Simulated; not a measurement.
**Mg₂Sn (space group Fm-3m, No. 225)**

```
CELL_PARAMETERS angstrom
      0.00000     3.40809     3.40809
      3.40809     0.00000     3.40809
      3.40809     3.40809     0.00000
ATOMIC_POSITIONS crystal
  Mg 0.25000 0.25000 0.25000
  Mg 0.75000 0.75000 0.75000
  Sn 0.00000 0.00000 0.00000
```

Level of theory: DFT with PBE, PAW potentials and a 420 eV plane-wave cutoff, no SOC. k-mesh 12×12×12 (Γ-centred); smearing 0.05 eV (Fermi–Dirac).

```json
{
 "volume_per_atom": "26.39 Å³",
 "density": "3.51 g/cm³",
 "band_gap": "zero",
 "total_energy": "-3290.798 eV/atom (σ→0; compares only within this code and set-up)"
}
```

No phonon test of stability was made.
